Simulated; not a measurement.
Effect of tensor shear ε_yz = +3.74 % on SrVO3

Base system: SrVO$_{3}$ in the cubic perovskite structure (space group Pm-3m, No. 221; a = 3.841 Å; ferromagnetic). Axes: x, y, z lie along the cube axes.

Modification: tensor shear ε_yz = +3.74 % (engineering shear γ = 0.0748); the atoms relax in the strained cell.

Level of theory: r2SCAN (PAW, no spin-orbit coupling). k-mesh 12×12×12 (Γ-centred); smearing 0.05 eV (Fermi–Dirac).

Volume per atom: 11.31 Å³ (base 11.33 Å³)
Space group: Cmmm (No. 65) (base Pm-3m (No. 221))
Shortest interatomic distance: 1.920 Å (base 1.920 Å)
Energy relative to the base (free energy F): +25 meV/atom
Pressure (mean of the normal stresses, compression positive): 0.6 GPa (base 0.0 GPa)
Band gap: zero (base zero)
Magnetic state: ferromagnetic (base ferromagnetic)
Largest site moment: 0.82 μB (base 0.82 μB)
Stress (xx, yy, zz, yz, xz, xy; compression positive): (0.4, 0.6, 0.6, -9.6, 0.0, 0.0) GPa (rough)

Final structure:

```yaml
crystal:
  lattice:
    - [3.84069, 0.00000, 0.00000]
    - [0.00000, 3.84069, 0.14364]
    - [0.00000, 0.14364, 3.84069]
  atoms:
    - { symbol: Sr, position: [0.00000, 0.00000, 0.00000] }
    - { symbol: V, position: [0.50000, 0.50000, 0.50000] }
    - { symbol: O, position: [0.00000, 0.50000, 0.50000] }
    - { symbol: O, position: [0.50000, 0.50000, 0.00000] }
    - { symbol: O, position: [0.50000, 0.00000, 0.50000] }
```

The magnetic state is the one reached from the starting moments; the real material's order can differ, and small cells can't hold many antiferromagnetic ones. Without a gap, meshes like the base's 12×12×12 leave anisotropic stresses uncertain by several tenths of a GPa, and small strain energies with them. Whether these cells are dynamically stable was not tested. No Hubbard U is applied, and correlation can decide whether such a compound is a metal.
